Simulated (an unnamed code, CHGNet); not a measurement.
## How well does each level of theory give the equilibrium volume per atom of TeO₂ (P2₁2₁2₁, No. 19)?

Reference value: 15.13 Å³/atom (measured, 296 K, copied from a table, unchecked, no zero-point or thermal correction; as tabulated in doi:10.1107/S2414314617017576).

| level (code) | value (Å³/atom) | difference (%) |
|---|---|---|
| CHGNet-r²SCAN | 15.94 | +5.4 |
| LDA (unnamed code) | 13.97 | -7.7 |
| PBE (unnamed code) | 17.05 | +12.7 |
| PBEsol (unnamed code) | 15.14 | +0.1 |
| r²SCAN (unnamed code) | 15.85 | +4.8 |

Leaving aside CHGNet-r²SCAN (doubt noted below): The reference is not for a static lattice or low temperature, so close values are not ranked against it. Off by more than 7.5 %, or 10.5 % on the side where a correction would as a rule narrow the miss (bounds picked here): PBE (+12.7 %).

The measured value isn't corrected to a static lattice, so vibrations enter the comparison. A static lattice is as a rule a little smaller than the measured one.  CHGNet-r²SCAN: the cell has another shape than the first-principles one, perhaps another minimum in the same group. PBE: the cell is over a tenth larger than the published one: the level's own overestimate first of all, though another phase or state, or a fault of the published cell, is possible. Cutoffs differ between the levels. The unnamed code's density-functional and Hartree–Fock values are scalar-relativistic unless marked +SOC, with PAW data made under PBE.

Machine-learned potentials (CHGNet-r²SCAN) are trained on DFT data: a solid inside that data is no test of them.

Differences are worked out from the printed values.

The unnamed code is an electronic-structure program.
